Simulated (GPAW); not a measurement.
Worked example: self-consistent single point of K (Pm-3n, 8 atoms in the cell) in GPAW

Method of the run: LDA (Perdew-Wang 92), GPAW PAW datasets LDA (gpaw-data 1.0.1) (plane waves; GPAW).

Input as run:

```python
from ase import Atoms
from ase.dft.kpoints import monkhorst_pack
from ase.units import GPa
from gpaw import GPAW, PW

atoms = Atoms(['K', 'K', 'K', 'K', 'K', 'K', 'K', 'K'],
              cell=[[8.364722, 0.000000, 0.000000],
                    [0.000000, 8.364722, 0.000000],
                    [0.000000, 0.000000, 8.364722]],
              positions=[[0.000000, 0.000000, 0.000000],
                         [4.182361, 4.182361, 4.182361],
                         [4.182361, 2.091181, 0.000000],
                         [4.182361, 6.273542, 0.000000],
                         [2.091181, 0.000000, 4.182361],
                         [6.273542, 0.000000, 4.182361],
                         [0.000000, 4.182361, 2.091181],
                         [0.000000, 4.182361, 6.273542]],
              pbc=True)

calc = GPAW(mode=PW(550),
            xc='LDA',
            kpts=monkhorst_pack((3, 3, 3)) + [0.5 / 3, 0.5 / 3, 0.5 / 3],
            occupations={'name': 'marzari-vanderbilt', 'width': 0.2},
            nbands=-14,
            convergence={'forces': 0.001},
            symmetry={'symmorphic': False, 'tolerance': 0.0005},
            maxiter=150,
            txt='-')

atoms.calc = calc

energy = atoms.get_potential_energy()
print('Energy (eV):', round(energy, 6))
forces = atoms.get_forces()
print('Forces (eV/Ang):')
print(forces.round(5))
stress = atoms.get_stress()
print('Stress (GPa, Voigt):', (stress / GPa).round(4))
```

Output (repeated stretches shortened):

```
Input parameters:
  convergence: {forces: 0.001}
  kpts: [[-0.16666667 -0.16666667 -0.16666667],
         [-0.16666667 -0.16666667  0.16666667],
         [-0.16666667 -0.16666667  0.5       ],
         ...,
         [ 0.5         0.5        -0.16666667],
         [ 0.5         0.5         0.16666667],
         [ 0.5         0.5         0.5       ]]
  maxiter: 150
  mode: {ecut: 550.0,
         name: pw}
  nbands: -14
  occupations: {name: marzari-vanderbilt,
                width: 0.2}
  symmetry: {symmorphic: False,
             tolerance: 0.0005}

species:
  K:
    name: Potassium
    Z: 19.0
    valence: 9
    core: 10
    charge: 0.0
    file: K.LDA.gz

    # Using partial waves for K as LCAO basis

Reference energy: -130725.359883  # eV

Spin-paired calculation

Convergence criteria:
 Maximum [total energy] change in last 3 cyles: 0.0005 eV / valence electron
 Maximum integral of absolute [dens]ity change: 0.0001 electrons / valence electron
 Maximum integral of absolute [eigenst]ate change: 4e-08 eV^2 / valence electron
 Maximum change in the atomic [forces] across last 2 cycles: 0.001 eV/Ang OR
Maximum error relative to the maximum force is below inf
 Maximum number of scf [iter]ations: 150

Symmetries present (total): 48
Symmetries with fractional translations: 24
27 k-points: 3 x 3 x 3 Monkhorst-Pack grid + [1/6,1/6,1/6]
4 k-points in the irreducible part of the Brillouin zone
       k-points in crystal coordinates                weights
   0:     0.16666667    0.16666667    0.16666667          8/27
   1:     0.50000000    0.16666667    0.16666667         12/27
   2:     0.50000000    0.50000000    0.16666667          6/27
   3:     0.50000000    0.50000000    0.50000000          1/27

Wave functions: Plane wave expansion
  Cutoff energy: 550.000 eV
  Number of coefficients (min, max): 17124, 17256
  Pulay-stress correction: 0.000000 eV/Ang^3 (de/decut=0.000000)

Occupation numbers: Marzari-Vanderbilt:
  width: 0.2000  # eV

Eigensolver

Densities:
  Coarse grid: 48*48*48 grid
  Fine grid: 96*96*96 grid
  Total Charge: 0.000000

Density mixing:
  Method: separate
  Backend: pulay
  Linear mixing parameter: 0.05
  old densities: 5
  Damping of long wavelength oscillations: 50

Hamiltonian:
  XC and Coulomb potentials evaluated on a 96*96*96 grid
  External potential:
    NoExternalPotential

Number of atoms: 8
Number of atomic orbitals: 40
Number of bands in calculation: 50
Number of valence electrons: 72
Bands to converge: occupied

Density initialized from atomic densities
  40 bands from LCAO basis set
  10 bands from random numbers

Atomic positions and initial magnetic moments

Positions:
   0 K      0.000000    0.000000    0.000000    ( 0.0000,  0.0000,  0.0000)
   1 K      4.182361    4.182361    4.182361    ( 0.0000,  0.0000,  0.0000)
   2 K      4.182361    2.091181    0.000000    ( 0.0000,  0.0000,  0.0000)
   3 K      4.182361    6.273542    0.000000    ( 0.0000,  0.0000,  0.0000)
   4 K      2.091181    0.000000    4.182361    ( 0.0000,  0.0000,  0.0000)
   5 K      6.273542    0.000000    4.182361    ( 0.0000,  0.0000,  0.0000)
   6 K      0.000000    4.182361    2.091181    ( 0.0000,  0.0000,  0.0000)
   7 K      0.000000    4.182361    6.273542    ( 0.0000,  0.0000,  0.0000)

Unit cell:
           periodic     x           y           z      points  spacing
  1. axis:    yes    8.364722    0.000000    0.000000    48     0.1743
  2. axis:    yes    0.000000    8.364722    0.000000    48     0.1743
  3. axis:    yes    0.000000    0.000000    8.364722    48     0.1743

  Lengths:   8.364722   8.364722   8.364722
  Angles:   90.000000  90.000000  90.000000

Effective grid spacing dv^(1/3) = 0.1743

     iter     time        total  log10-change:
                         energy   eigst   dens  force
iter:   1 --:--:--   -12.218718
iter:   2 --:--:--   -12.058644   -1.68  -1.37
iter:   3 --:--:--   -10.710320   -1.25  -1.40
iter:   4 --:--:--   -10.681226   -2.07  -1.69
iter:   5 --:--:--   -11.007826   -1.91  -1.76
iter:   6 --:--:--   -10.686783   -2.00  -1.75
iter:   7 --:--:--   -10.687691   -3.85  -2.97
iter:   8 --:--:--   -10.687259c  -4.62  -2.87
iter:   9 --:--:--   -10.687288c  -5.32  -3.73
iter:  10 --:--:--   -10.687294c  -6.29  -3.82
iter:  11 --:--:--   -10.687266c  -5.76  -3.75
iter:  12 --:--:--   -10.687265c  -7.45c -4.03c
iter:  13 --:--:--   -10.687265c  -7.20  -4.27c
iter:  14 --:--:--   -10.687265c  -8.99c -4.70c -19.06c

Converged after 14 iterations.

Dipole moment: (0.000007, 0.000007, 0.000007) |e|*Ang

Energy contributions relative to reference atoms: (reference = -130725.359883)

Kinetic:        -31.233437
Potential:      +35.082893
External:        +0.000000
XC:              -9.105131
Entropy (-ST):   -0.097304
Local:           -5.334286
SIC:             +0.000000
--------------------------
Free energy:    -10.687265
Extrapolated:   -10.687265

Showing only first 2 kpts
 Kpt  Band  Eigenvalues  Occupancy
  0    34      0.38830    2.03744
  0    35      0.39002    2.03839
  0    36      1.64472    0.00000
  0    37      1.64472    0.00000

  1    34      0.84009    0.87581
  1    35      0.84009    0.87581
  1    36      0.86009    0.73867
  1    37      0.86009    0.73867

Fermi level: 0.85079

No gap
No difference between direct/indirect transitions
Energy (eV): -10.687265

Forces in eV/Ang:
  0 K    -0.00000   -0.00000    0.00000
  1 K     0.00000    0.00000    0.00000
  2 K     0.00000    0.00000    0.00000
  3 K     0.00000   -0.00000    0.00000
  4 K    -0.00000    0.00000    0.00000
  5 K     0.00000    0.00000    0.00000
  6 K     0.00000    0.00000   -0.00000
  7 K     0.00000    0.00000    0.00000

Stress tensor:
     0.002695     0.000000     0.000000
     0.000000     0.002695     0.000000
     0.000000     0.000000     0.002695
Stress (GPa, Voigt): [0.4319 0.4319 0.4319 0.     0.     0.    ]
```

The run converged in 14 iterations. GPAW prints stress with tension positive.

The starting cell comes from a database of computed structures (which also holds hypothetical and non-ambient phases and stackings), without a prior relaxation at this level. Its lattice was rescaled by a random factor within 2.5 % of one.

Cost on one core of a shared machine: roughly 90 s.
